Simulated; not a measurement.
Checking a run of the unnamed code on Ru3Pt (Fm-3m, 4 atoms in the cell). The aim is a self-consistent single point with DFT, PBE, plane waves, default PAW files.

Cell that was meant: a = 4.5498 Å, b = 4.5498 Å, c = 4.5498 Å, α = 60.00°, β = 60.00°, γ = 60.00°.

Part of the input:

Unnamed-code input:
```yaml
    - { symbol: Ru, position: [0.750000, 0.750000, 0.750000] }
basis:
  ecutwfc: 420.0
  ecutrho_ratio: 1
kpoints:
  mp_grid:
    grid: [7, 7, 7]
```

Log, with long lists cut:

```
WARN basis.ecutrho_ratio = 1 (ecutrho = 420 eV) is below the records' recommended cutoff
   [... lines left out ...]
Symmetry: 48 space group operations
Space group: Fm-3m (ITA 225), of the structure as read, at distance tolerance 4.1e-5 Å
k-points: 20 of 343
Initial density: superposition of atomic densities (neutral atoms: chi_scale 0, normalization atom), corrected by the library's trained network
Initial wavefunctions: pseudopotential atomic-orbital guess
Eigensolver: davidson
Functional: x = pbe(κ = 0.804, μ = 0.2195149727645171), c = pbe(β = 0.06672455060314922)
SCF iter   1: F=—  HF=-30157.125350 eV  |F-HF|=—  |Δ(HF+E_count)|=         —  Δρ=1.16e-2  dr2=4.52e-2  ethr=1.77e-3  ⟨swp⟩=4.8  Hψ=2530  notcnv=0
all-band conjugate gradients solve this SCF's bands
preconditioner: auto → Kerker (q_TF=auto, 2.724 Å⁻¹)
SCF iter   2: F=—  HF=-30157.130181 eV  |F-HF|=—  |Δ(HF+E_count)|=   4.83e-3  S|Δr|=    0.00e0  Δρ=6.08e-3  dr2=1.09e-2  ethr=6.85e-5  ⟨swp⟩=1.8  Hψ=1061  notcnv=0
   [... lines left out ...]
SCF iter   5: F=—  HF=-30157.131216 eV  |F-HF|=—  |Δ(HF+E_count)|=   2.00e-3  S|Δr|=    0.00e0  Δρ=9.07e-5  dr2=6.53e-6  ethr=6.63e-9  ⟨swp⟩=3.0  Hψ=1495  notcnv=0
SCF iter   6: F=—  HF=-30157.131216 eV  |F-HF|=—  |Δ(HF+E_count)|=   4.71e-9  S|Δr|=    0.00e0  Δρ=2.47e-5  dr2=4.09e-7  ethr=6.63e-9  ⟨swp⟩=1.1  Hψ=795  notcnv=0
SCF iter   7: F=-30157.131216 eV  HF=-30157.131216 eV  |F-HF|=5.44e-9  |Δ(HF+E_count)|=   1.46e-7  S|Δr|=    0.00e0  Δρ=4.05e-6  dr2=1.13e-8  ethr=1.52e-10  ⟨swp⟩=4.9  Hψ=2928  notcnv=0
SCF 1 converged in 7 iterations: F = -30157.131216 eV  dr2 = 1.13e-8
Stability not checked (fill_not_monotonic)
Free energy (F): -30157.131216 eV
Internal energy: -30157.098928 eV  (E = F + TS)
E sigma→0 (E₀):  -30157.120453 eV
Entropy (-TS):   -0.032289 eV (-8.072 meV/atom)
Fermi energy:    18.931525 eV
--- Forces (eV/Å), atoms counted from 1 ---
  atom   1  Pt    -0.00000000     0.00000000     0.00000000
   [... zero for the other atoms too ...]
--- Stress (GPa, compression-positive) ---
      -14.931448      -0.000000      -0.000000
   [... lines left out ...]
  P = ⅓ Tr σ = -14.9314 GPa (-149.314 kbar)
  The stress holds the Pulay correction, which leaves out the density cutoff's part. Without it, at fixed plane waves, as pw.x and ABINIT print it …
settings of this run that can trade accuracy for cost: basis.ecutrho_ratio < 4. Do not mix this run's numbers with those of runs without the same settings …
```

**Question.** Can these results be used? Check the input.

**Answer.** The run is not sound. The fault is a density cutoff or grid that is too coarse. The density and potential grid has to resolve products of orbitals and any augmentation charge. To fix it, restore the density cutoff. The run converged in 7 iterations without an error; against the sound input the free energy drops by 232 meV/atom and the pressure goes from -24.27 to -14.93 GPa. The full log also holds (shortened here): “WARN basis.ecutrho_ratio = 1 (ecutrho = 420 eV) is below the records' recommended cutoff”. At a fixed set of plane waves, without the program's Pulay estimate, the pressure is -15.15 GPa against -24.32 GPa.

An input that runs soundly differs in these lines (not the only fix; some lines may just follow from the change or write a value another way):
```diff
-  ecutrho_ratio: 1
```

With that input, the run converged in 6 iterations: free energy E − TS (on the zero of these files) -30156.2039 eV; Fermi level (on the code's own zero) 18.88 eV; pressure -24.27 GPa (DFT, PBE, plane waves, default PAW files).

On the sound input: the starting cell was generated: these elements placed on a structure prototype, without a prior relaxation; it need not be a known phase or ordering of this composition. Spin polarisation is off. With a pressure of about -24 GPa the cell is away from its equilibrium volume at this level. The unnamed code's pressure includes its estimate of the finite-basis (Pulay) stress.
